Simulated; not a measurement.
System: interstitial K in K2GeF6 (P-3m1) (charge state +1). The step: a concerted move, in which K travels most (a rearrangement that moves the defect's centre by under 1 Å); the atom moves 0.97 Å along (0.17, 0.17, 0.00) of the unit cell; the moving atom starts with neighbours 2 F at 2.46, F at 2.55, F at 2.56, 2 F at 2.66; K at 2.90, K at 2.90 Å and ends with 2 F at 2.46, F at 2.55, F at 2.56, 2 F at 2.66; K at 2.90, K at 2.90 Å. DFT values are from the program (plane-wave PAW, 420 eV unless said) in a cell of 72 host sites, spin-restricted, static, with no finite-size correction. The charge state is imposed; whether it is stable for some Fermi level was not computed. Sites that were not tried may lie lower. For the PBE band: the saddle point's order was not checked, and it lies on a symmetry element of the cell, where a band can be held.

```csv
Level,Forward barrier (eV),Cost of the band or of the saddle's single point
"CHGNet universal potential (has no charge state), its own band",0.09,-
"PBE, the Γ point alone, band relaxed",0.09,about 13 core-minutes (a rough figure)
"PBE, a 2×2×2 k-point mesh shifted by half a step along c, same geometries",0.09,about 4 core-minutes (a rough figure)
```

The program is a first-principles code.
